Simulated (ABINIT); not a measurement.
A self-consistent single point of NaYS2 (R-3m, 4 atoms in the cell) with ABINIT.

Method of the run: LDA (PW92), norm-conserving pseudopotentials (PseudoDojo nc-sr-04 LDA standard) (plane waves; ABINIT).

```
NaYS2
1.0
    1.98776     1.14763     6.60086
   -1.98776     1.14763     6.60086
    0.00000    -2.29527     6.60086
Na Y S
1 1 2
Direct
  0.00000   0.00000   0.00000
  0.50000   0.50000   0.50000
  0.24292   0.24292   0.24292
  0.75708   0.75708   0.75708
```

Reference input (self-consistent single point, DFT, LDA (PW92), plane waves, norm-conserving pseudopotentials (PseudoDojo nc-sr-04 LDA standard)): pseudos = [Na.upf, Y.upf, S.upf]; ecut = 44 Ha; occopt = 1; ngkpt = 7 7 7; nshiftk = 1; shiftk = 0 0 0; potentials = PseudoDojo nc-sr-04 LDA standard; nband = 19; kptopt = 1; nstep = 60; toldfe = 1e-09 Ha; diemac = 9. This run's input differs from it in these lines:

```diff
@@ -21,3 +21,3 @@
 kptopt 1
-ngkpt 7 7 7
+ngkpt 5 5 5
 nshiftk 1
```

Log, with long lists cut:

```
--- !BeginCycle
solver: {iscf: 7, nstep: 60, nline: 4, wfoptalg: 0, }
tolerances: {toldfe: 1.00E-09, }
...

     iter   Etot(hartree)      deltaE(h)  residm     vres2
 ETOT  1  -108.70634711218    -1.087E+02 1.879E-01 1.357E+03
 ETOT  2  -108.84532792137    -1.390E-01 9.563E-03 7.903E+02
 ETOT  3  -108.86874276811    -2.341E-02 1.373E-03 8.693E+00
 ETOT  4  -108.86893352150    -1.908E-04 2.266E-03 1.619E+00
 ETOT  5  -108.86895481537    -2.129E-05 7.034E-04 3.235E-02
 ETOT  6  -108.86895540949    -5.941E-07 8.808E-04 4.876E-03
 ETOT  7  -108.86895547031    -6.082E-08 5.189E-04 1.287E-04
 ETOT  8  -108.86895547541    -5.098E-09 8.479E-04 5.214E-06
 ETOT  9  -108.86895547565    -2.428E-10 3.782E-04 1.223E-07
 ETOT 10  -108.86895547566    -6.011E-12 5.074E-04 1.543E-09
 At SCF step   10, etot is converged :
  for the second time, diff in etot=  6.011E-12 < toldfe=  1.000E-09

 Cartesian components of stress tensor (hartree/bohr^3)
  sigma(1 1)=  1.25765045E-04  sigma(3 2)=  0.00000000E+00
  sigma(2 2)=  1.25765045E-04  sigma(3 1)=  0.00000000E+00
  sigma(3 3)=  1.08370554E-04  sigma(2 1)=  0.00000000E+00

 ----iterations are completed or convergence reached----

 reduced coordinates (array xred) for    4 atoms
       0.000000000000      0.000000000000      0.000000000000
       0.500000000000      0.500000000000      0.500000000000
       0.242920000000      0.242920000000      0.242920000000
       0.757080000000      0.757080000000      0.757080000000
 cartesian forces (eV/Angstrom) at end:
    1     -0.00000000000000     0.00000000000000    -0.00000000000000
   [... lines left out ...]
 Fermi (or HOMO) energy (hartree) =   0.12602   Average Vxc (hartree)=  -0.35368
 Fermi (or HOMO) energy (eV) =   3.42917   Average Vxc (eV)=  -9.62407
   [... lines left out ...]
total_energy        : -1.08868955475656E+02
total_energy_eV     : -2.96247493788533E+03
band_energy         : -1.45846312473460E+01
...

-Cartesian components of stress tensor (GPa)         [Pressure= -3.5295E+00 GPa]
- sigma(1 1)=  3.70013474E+00  sigma(3 2)=  0.00000000E+00
- sigma(2 2)=  3.70013474E+00  sigma(3 1)=  0.00000000E+00
- sigma(3 3)=  3.18837123E+00  sigma(2 1)=  0.00000000E+00

 Calculation completed.
```

The run converged in 10 iterations. Against the reference run the free energy goes up by 1.6 meV/atom, the pressure moves little (-3.56 to -3.53 GPa), the largest force stays at 0.241 eV/Å and the gap on the mesh goes from 2.167 to 2.210 eV.

The starting cell comes from a database of computed structures (which also holds hypothetical and non-ambient phases and stackings), without a prior relaxation at this level. With a pressure of about -4 GPa the cell is away from its equilibrium volume at this level.

Cost on one core of a shared machine: roughly 5 min.
